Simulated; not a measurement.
Start of a relaxation of (Ni,Pt)Ge alloy cell NiPt3Ge4 (MnP type start), prepared with a machine-learned potential:

```
CELL_PARAMETERS angstrom
     -5.44437     3.80429    -0.00638
      5.46492     3.83209    -0.01431
     -0.00455    -3.80079    -6.39166
ATOMIC_POSITIONS crystal
  Ge 0.70872 0.46498 0.40880
  Ge 0.18883 0.95783 0.41774
  Ge 0.81117 0.04217 0.58226
  Ge 0.29128 0.53502 0.59120
  Ge 0.69244 0.45831 0.91994
  Ge 0.20902 0.96521 0.90718
  Ge 0.79098 0.03479 0.09282
  Ge 0.30756 0.54169 0.08005
  Pt 0.50186 0.99389 0.25472
  Pt 0.99716 0.50373 0.24746
  Pt 0.00284 0.49626 0.75254
  Pt 0.49814 0.00611 0.74528
  Pt 0.74873 0.74980 0.75212
  Ni 0.24976 0.24899 0.74945
  Ni 0.75024 0.75101 0.25055
  Pt 0.25127 0.25020 0.24788
```

Method: r2SCAN (plane waves to 500 eV, PAW). Spin–orbit coupling is left out; the runs are not spin-polarised. Its k-point mesh 6×6×6, Fermi–Dirac width 0.05 eV.

Held fixed: nothing of the cell; free forces relaxed under 0.03 eV/Å.

Problem. What does it relax into, and how much energy is released?

Solution. The energy falls by 0.383 eV, and the end has space group P-1.

```
CELL_PARAMETERS angstrom
     -5.24843     3.74849    -0.03392
      5.28093     3.79415    -0.00507
     -0.03241    -3.73907    -6.51033
ATOMIC_POSITIONS crystal
  Ge 0.70283 0.46963 0.41487
  Ge 0.17939 0.97661 0.42142
  Ge 0.82061 0.02339 0.57858
  Ge 0.29717 0.53037 0.58513
  Ge 0.69796 0.45580 0.92212
  Ge 0.22096 0.94574 0.91297
  Ge 0.77904 0.05426 0.08703
  Ge 0.30204 0.54420 0.07788
  Pt 0.50839 0.99700 0.27116
  Pt 0.00611 0.52182 0.25828
  Pt 0.99389 0.47818 0.74172
  Pt 0.49161 0.00300 0.72884
  Pt 0.75830 0.75699 0.76708
  Ni 0.25700 0.25483 0.76209
  Ni 0.74300 0.74517 0.23791
  Pt 0.24170 0.24301 0.23292
```
